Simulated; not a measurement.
A structure of ZrSe2 on GaSe (ZrSe2 octahedral (1T); the planes next to the gap being Se below and Se above; layers strained to one cell) off equilibrium:

```yaml
crystal:
  lattice:
    - [3.77091, 0.00000, 0.00000]
    - [-1.88546, 3.26571, 0.00000]
    - [0.00000, 0.00000, 29.06000]
  atoms:
    - { symbol: Se, position: [0.66667, 0.33333, 0.30970] }
    - { symbol: Ga, position: [0.33333, 0.66667, 0.34997] }
    - { symbol: Ga, position: [0.33333, 0.66667, 0.43462] }
    - { symbol: Se, position: [0.66667, 0.33333, 0.47488] }
    - { symbol: Se, position: [0.00000, 0.00000, 0.58156] }
    - { symbol: Zr, position: [0.33333, 0.66667, 0.63593] }
    - { symbol: Se, position: [0.66667, 0.33333, 0.69030] }
```

Level of theory: PBE (plane waves to 420 eV, PAW). Spin–orbit coupling is left out. Its k-point mesh 9×9×1, Fermi–Dirac width 0.01 eV. A dipole correction is on.

Task: What forces act on the atoms (eV/Å, in the order given)?

Result: 
```csv
atom,Fx,Fy,Fz
Se1,0.000,0.000,-0.171
Ga2,0.000,0.000,0.113
Ga3,0.000,0.000,-0.133
Se4,0.000,0.000,0.070
Se5,0.000,0.000,-0.067
Zr6,0.000,0.000,0.027
Se7,0.000,0.000,0.161
```
